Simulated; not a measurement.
Start of a relaxation of zinc blende InP, (110) cell, strained to Ge (held in plane at the lattice of Ge) (the substrate's cell is 0.3 % off cubic on its mesh, so the two in-plane strains differ):

```xyz
4
Lattice="4.0776 0.0000 0.0000 0.0000 5.7506 0.0000 0.0000 0.0000 4.3183" Properties=species:S:1:pos:R:3 pbc="T T T"
In     0.0000     0.0000     0.0000
P      2.0388     1.4377     0.0000
In     2.0388     2.8753     2.1592
P      0.0000     4.3130     2.1592
```

Method: PBE (plane waves to 420 eV, PAW). Scalar-relativistic, without spin–orbit coupling. Its k-point mesh 8×6×7, Fermi–Dirac width 0.01 eV.

Held fixed: cell quantities a, b, angles; free forces relaxed under 0.01 eV/Å.

Task: What does it relax into, and how much energy is released?

Result: The energy falls by 0.030 eV, and the end has space group Imm2, which the start had and the run cannot lower.

```xyz
4
Lattice="4.0776 0.0000 0.0000 0.0000 5.7506 0.0000 0.0000 0.0000 4.3223" Properties=species:S:1:pos:R:3 pbc="T T T"
In     0.0000    -0.0311     0.0000
P      2.0388     1.4687     0.0000
In     2.0388     2.8443     2.1611
P      0.0000     4.3440     2.1611
```
